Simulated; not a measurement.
Take MgO in the rock salt structure (space group Fm-3m, No. 225; a = 4.215 Å) as the base.

Now apply this change: Sr takes the place of Mg on all its sites; the structure is relaxed again.

Levels (PAW, earlier PAW set): PBEsol (420 eV, no SOC); HSE06+SOC (420 eV, noncollinear with spin-orbit coupling).

The geometry is relaxed with PBEsol.

| Quantity | Value |
|---|---|
| PBEsol valence-band top at Γ | 0.00, 0.00, 0.00 eV |
| PBEsol lowest conduction level above the VBM at special points | X 3.20 eV; Γ 3.93 eV; K 4.74 eV |

With HSE06+SOC at the same geometry, the valence-band top at Γ (three highest Kramers pairs, from the VBM) becomes 0.00, 0.00, -0.08 eV (PBEsol: 0.00, 0.00, 0.00 eV); the lowest conduction level above the VBM at special points goes from X 3.20 eV; Γ 3.93 eV; K 4.74 eV to X 4.77 eV; Γ 5.56 eV; K 6.36 eV. The threefold valence maximum splits by Δso ≈ 0.08 eV.

Single points use the geometry relaxed with PBEsol. HSE06 gaps are upper bounds (no full band path). Differences between runs with and without spin-orbit coupling are approximate. The levels and masses belong to the bands next to the band gap. No phonon test of stability was made.
